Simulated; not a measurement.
Start of a relaxation of (Ge)4/(GaAs)10 zinc blende (110) superlattice on Ge (the substrate's cell is 0.3 % off cubic on its mesh, so the two in-plane strains differ):

```
CELL_PARAMETERS angstrom
      4.07765     0.00000     0.00000
      0.00000     5.75065     0.00000
      0.00000     0.00000    28.48335
ATOMIC_POSITIONS crystal
  Ge 0.00000 0.00000 0.00000
  Ge 0.50000 0.25000 0.00000
  Ge 0.50000 0.50000 0.07158
  Ge 0.00000 0.75000 0.07158
  Ge 0.00000 0.00000 0.14316
  Ge 0.50000 0.25000 0.14316
  Ge 0.50000 0.50000 0.21474
  Ge 0.00000 0.75000 0.21474
  Ga 0.00000 0.00000 0.28621
  As 0.50000 0.25000 0.28621
  Ga 0.50000 0.50000 0.35758
  As 0.00000 0.75000 0.35758
  Ga 0.00000 0.00000 0.42895
  As 0.50000 0.25000 0.42895
  Ga 0.50000 0.50000 0.50032
  As 0.00000 0.75000 0.50032
  Ga 0.00000 0.00000 0.57169
  As 0.50000 0.25000 0.57169
  Ga 0.50000 0.50000 0.64305
  As 0.00000 0.75000 0.64305
  Ga 0.00000 0.00000 0.71442
  As 0.50000 0.25000 0.71442
  Ga 0.50000 0.50000 0.78579
  As 0.00000 0.75000 0.78579
  Ga 0.00000 0.00000 0.85716
  As 0.50000 0.25000 0.85716
  Ga 0.50000 0.50000 0.92853
  As 0.00000 0.75000 0.92853
```

Level of theory: PBE (plane waves to 420 eV, PAW). Spin–orbit coupling is left out. Its k-point mesh 8×6×1, Fermi–Dirac width 0.01 eV.

Held fixed: cell quantities a, b, angles; free forces relaxed under 0.02 eV/Å.

**Question.** What does it relax into, and how much energy is released?

**Answer.** The energy falls by 0.047 eV, and the end has space group Pmn2_1, which the start had and the run cannot lower.

```
CELL_PARAMETERS angstrom
      4.07765     0.00000     0.00000
      0.00000     5.75065     0.00000
      0.00000     0.00000    28.49109
ATOMIC_POSITIONS crystal
  Ge 0.00000 0.99029 0.00094
  Ge 0.50000 0.24028 0.99920
  Ge 0.50000 0.47893 0.07203
  Ge 0.00000 0.72994 0.07107
  Ge 0.00000 0.97893 0.14271
  Ge 0.50000 0.22994 0.14367
  Ge 0.50000 0.49029 0.21380
  Ge 0.00000 0.74028 0.21554
  Ga 0.00000 0.99882 0.28532
  As 0.50000 0.25169 0.28693
  Ga 0.50000 0.50940 0.35777
  As 0.00000 0.75855 0.35804
  Ga 0.00000 0.00729 0.42940
  As 0.50000 0.25685 0.42890
  Ga 0.50000 0.50729 0.50031
  As 0.00000 0.75679 0.50060
  Ga 0.00000 0.00716 0.57185
  As 0.50000 0.25672 0.57160
  Ga 0.50000 0.50716 0.64289
  As 0.00000 0.75672 0.64314
  Ga 0.00000 0.00729 0.71442
  As 0.50000 0.25679 0.71414
  Ga 0.50000 0.50729 0.78534
  As 0.00000 0.75685 0.78584
  Ga 0.00000 0.00940 0.85697
  As 0.50000 0.25855 0.85670
  Ga 0.50000 0.49882 0.92942
  As 0.00000 0.75169 0.92781
```
